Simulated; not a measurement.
Starting geometry of a relaxation of a model of amorphous Hf18O35, as a machine-learned potential (CHGNet) left it. It is a model cell: composition and starting density were chosen by hand, and all elements were melted together. Formal charges leave 2 electrons over.

```yaml
crystal:
  lattice:
    - [8.81895, 0.00000, 0.00000]
    - [0.00000, 8.81895, 0.00000]
    - [0.00000, 0.00000, 8.81895]
  atoms:
    - { symbol: Hf, position: [0.39413, 0.03535, 0.19455] }
    - { symbol: Hf, position: [0.78615, 0.11293, 0.26151] }
    - { symbol: Hf, position: [0.25105, 0.59298, 0.55796] }
    - { symbol: Hf, position: [0.38938, 0.29966, 0.84159] }
    - { symbol: Hf, position: [0.35302, 0.86560, 0.77894] }
    - { symbol: Hf, position: [0.33343, 0.68199, 0.12908] }
    - { symbol: Hf, position: [0.17264, 0.17546, 0.55842] }
    - { symbol: Hf, position: [0.61370, 0.16114, 0.60463] }
    - { symbol: Hf, position: [0.03062, 0.17881, 0.97208] }
    - { symbol: Hf, position: [0.99588, 0.59875, 0.88819] }
    - { symbol: Hf, position: [0.94790, 0.89175, 0.60747] }
    - { symbol: Hf, position: [0.66135, 0.51140, 0.15139] }
    - { symbol: Hf, position: [0.87529, 0.48002, 0.47759] }
    - { symbol: Hf, position: [0.01137, 0.80425, 0.25556] }
    - { symbol: Hf, position: [0.17464, 0.35370, 0.22588] }
    - { symbol: Hf, position: [0.64286, 0.55217, 0.75998] }
    - { symbol: Hf, position: [0.60290, 0.81161, 0.44051] }
    - { symbol: Hf, position: [0.70664, 0.94690, 0.89427] }
    - { symbol: O, position: [0.97616, 0.24392, 0.20394] }
    - { symbol: O, position: [0.16525, 0.24441, 0.78400] }
    - { symbol: O, position: [0.55619, 0.04125, 0.38534] }
    - { symbol: O, position: [0.34456, 0.88151, 0.00898] }
    - { symbol: O, position: [0.07534, 0.40866, 0.00467] }
    - { symbol: O, position: [0.39549, 0.21607, 0.60877] }
    - { symbol: O, position: [0.24202, 0.87137, 0.27229] }
    - { symbol: O, position: [0.27187, 0.18154, 0.33800] }
    - { symbol: O, position: [0.29479, 0.20259, 0.05439] }
    - { symbol: O, position: [0.61789, 0.32335, 0.77954] }
    - { symbol: O, position: [0.56363, 0.75971, 0.83090] }
    - { symbol: O, position: [0.94072, 0.97925, 0.11736] }
    - { symbol: O, position: [0.98247, 0.07559, 0.47655] }
    - { symbol: O, position: [0.16606, 0.96503, 0.67438] }
    - { symbol: O, position: [0.27248, 0.54799, 0.31275] }
    - { symbol: O, position: [0.85681, 0.11965, 0.84788] }
    - { symbol: O, position: [0.68298, 0.61669, 0.53926] }
    - { symbol: O, position: [0.54142, 0.70444, 0.24434] }
    - { symbol: O, position: [0.67139, 0.29563, 0.17855] }
    - { symbol: O, position: [0.09979, 0.39567, 0.48214] }
    - { symbol: O, position: [0.75659, 0.28395, 0.47035] }
    - { symbol: O, position: [0.44592, 0.50274, 0.02235] }
    - { symbol: O, position: [0.81395, 0.87675, 0.36901] }
    - { symbol: O, position: [0.88662, 0.50157, 0.70599] }
    - { symbol: O, position: [0.71066, 0.94956, 0.63304] }
    - { symbol: O, position: [0.89140, 0.80818, 0.82168] }
    - { symbol: O, position: [0.18275, 0.67840, 0.76740] }
    - { symbol: O, position: [0.62604, 0.00556, 0.10458] }
    - { symbol: O, position: [0.39799, 0.77432, 0.55718] }
    - { symbol: O, position: [0.85683, 0.58338, 0.27026] }
    - { symbol: O, position: [0.49946, 0.05601, 0.81210] }
    - { symbol: O, position: [0.03875, 0.71067, 0.48791] }
    - { symbol: O, position: [0.76891, 0.55964, 0.96335] }
    - { symbol: O, position: [0.40279, 0.49375, 0.70034] }
    - { symbol: O, position: [0.09896, 0.68932, 0.08012] }
```

Level of theory: PBE, scalar-relativistic without spin-orbit coupling (plane waves to 420 eV, PAW). Sampling: the zone centre alone; Fermi-Dirac width 0.02 eV; no spin polarisation. The cell may change its shape at fixed volume.

Cut-offs for bonds: Hf-Hf 3.34 Å, Hf-O 2.50 Å, O-O 1.58 Å. Two cations that share two anions don't count as bonded, nor two that share one unless they lie closer than Hf-Hf 3.25 Å.

Q: What does the relaxation do?

A: The energy falls by 48 meV/atom in 24 steps, and the largest force component goes from 0.70 to 0.028 eV/Å. Self-consistency was reached. Stress components of up to 2.5 GPa stay. Mean coordination at one set of cut-offs (metal atoms count anions alone where O, N, F or Cl are present): Hf 6.06 to 5.83, O 3.11 to 3.00. A later run seeded with moments lost them.

Q: Which 12 atoms move most, and how (Å, apart from the cell's own change and a common shift)?

A: 
```json
[
 {"atom": "O48", "dx": "0.20", "dy": "-0.88", "dz": "0.00"},
 {"atom": "Hf15", "dx": "-0.64", "dy": "0.52", "dz": "0.17"},
 {"atom": "O26", "dx": "-0.33", "dy": "0.67", "dz": "-0.11"},
 {"atom": "O25", "dx": "-0.19", "dy": "0.72", "dz": "0.14"},
 {"atom": "O36", "dx": "0.38", "dy": "-0.64", "dz": "0.09"},
 {"atom": "O37", "dx": "-0.58", "dy": "-0.37", "dz": "0.09"},
 {"atom": "O30", "dx": "0.19", "dy": "-0.17", "dz": "-0.61"},
 {"atom": "O27", "dx": "-0.05", "dy": "-0.37", "dz": "-0.42"},
 {"atom": "O19", "dx": "-0.27", "dy": "-0.18", "dz": "-0.33"},
 {"atom": "Hf14", "dx": "0.13", "dy": "0.36", "dz": "-0.24"},
 {"atom": "Hf8", "dx": "0.20", "dy": "-0.01", "dz": "0.38"},
 {"atom": "Hf12", "dx": "-0.01", "dy": "-0.42", "dz": "-0.07"}
]
```
